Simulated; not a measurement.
Starting structure for a constructed model of the (110) surface of bcc Nb, a layer of Re in place of the third plane (bottom of the slab: a bare face, its two planes held).

```
CELL_PARAMETERS angstrom
      2.86732     0.00000     0.00000
     -0.95577     2.70334     0.00000
      0.00000     0.00000    28.00000
ATOMIC_POSITIONS crystal
  Nb 0.50000 0.50000 0.29375
  Nb 0.00000 0.00000 0.37737
  Nb 0.50000 0.50000 0.46098
  Re 0.00000 0.00000 0.54181
  Nb 0.50000 0.50000 0.62263
  Nb 0.00000 0.00000 0.70625
```

These are PBE (plane waves to 420 eV, PAW) values and carry that method's errors.

Set-up: 6 atoms, 11.5 Å thick at the start; mesh 14x14x1; 0.1 eV smearing; dipole correction on; 2 atoms held, the rest relaxed; symmetry of the start imposed; no spin, no spin-orbit, no U. Held atoms (counted from 1): 1, 2.

Q: Which atoms move most when this structure relaxes, how far, and what energy is gained?

A: the energy falls by 0.093 eV. In PBE it is, or lies within 0.01 eV a 1x1 cell of, the lowest of the 2 structures of its composition computed so far; larger cells were not tried. Moves over a fifth of the largest (Å, atoms counted from 1):

```csv
atom,Δx,Δy,Δz
Nb6,0.00,0.00,-0.25
Nb5,0.00,0.00,-0.19
Re4,0.00,0.00,-0.10
```

Path of the relaxation:

```tsv
step	E − E_final (eV)	largest force component (eV/Å)
1	0.093	0.804
2	0.087	1.125
3	0.002	0.098
4	0.000	0.056
5	0.000	0.022
6	0.000	0.001
```
